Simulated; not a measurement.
# Effect of uniaxial strain ε_zz = −1.50 % on SnTe

Take SnTe in the rock salt structure (space group Fm-3m, No. 225; a = 6.409 Å) as the base. Axes: x, y, z lie along the cube axes.

Modification: the cell is compressed by 1.50 % along z with no lateral relaxation, atoms relaxed at fixed cell.

Computed with DFT with PBE, PAW potentials and a 420 eV plane-wave cutoff, without spin-orbit coupling. k-mesh 13×13×13 (Γ-centred); smearing 0.05 eV (Fermi–Dirac).

The volume per atom decreases by 0.49 Å³ (32.91 Å³ → 32.42 Å³) and the shortest interatomic distance decreases by 0.048 Å (3.205 Å → 3.157 Å). The energy grows by 2.8 meV/atom and the pressure (mean of the normal stresses, compression positive) goes from zero to 0.7 GPa. The band gap goes from 0.05 eV to zero and the stress (xx, yy, zz, yz, xz, xy; compression positive) is (0.0, 0.0, 1.9, 0.0, 0.0, 0.0) GPa (rough).

Final structure:

```yaml
crystal:
  lattice:
    - [0.00000, 3.20463, 3.15656]
    - [3.20463, 0.00000, 3.15656]
    - [3.20463, 3.20463, 0.00000]
  atoms:
    - { symbol: Sn, position: [0.00000, 0.00000, 0.00000] }
    - { symbol: Te, position: [0.50000, 0.50000, 0.50000] }
```

Without a gap, meshes like the base's 13×13×13 leave anisotropic stresses uncertain by several tenths of a GPa, and small strain energies with them. With Te present, leaving out spin-orbit coupling can change the band edges. Whether these cells are dynamically stable was not tested. All final runs are without spin polarisation. The zero or small gap of SnTe can change with the level of theory.
